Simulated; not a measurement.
Results of r²SCAN (PAW) for MoS₂ (P-6m2, No. 187, 3 atoms in the cell; start mp-1023924; a measured phase of this formula has another space group).

Settings: plane-wave cutoff 500 eV, 18×18×1 k mesh (along the axes of the cell as run), Fermi–Dirac smearing 0.05 eV, no spin polarisation, scalar-relativistic PAW data made under PBE.

Cell (relaxed at this level):

```
CELL_PARAMETERS angstrom
      3.18343     0.00000     0.00000
     -1.59172     2.75693     0.00000
      0.00000     0.00000    17.33508
ATOMIC_POSITIONS crystal
  Mo 0.00000 0.00000 0.00000
  S  0.33333 0.66667 0.08955
  S  0.33333 0.66667 0.91045
```

**Question.** What does this level give for the band gap?

**Answer.** 
- band gap: 1.68 eV (on the SCF k mesh)

Note: the relaxation could not lower the start's symmetry, so the cell can be a saddle point above a distorted one; the cell holds a single MoS₂ layer with vacuum along c, so the gap is that of a monolayer, not of bulk MoS₂, and the length of c is no bound interlayer distance.

Spin–orbit coupling is not included.

Cost on a shared machine: very roughly 90 core-seconds.

A start named mp-… is a Materials Project structure, which need not be a measured phase.

The program is an electronic-structure code.
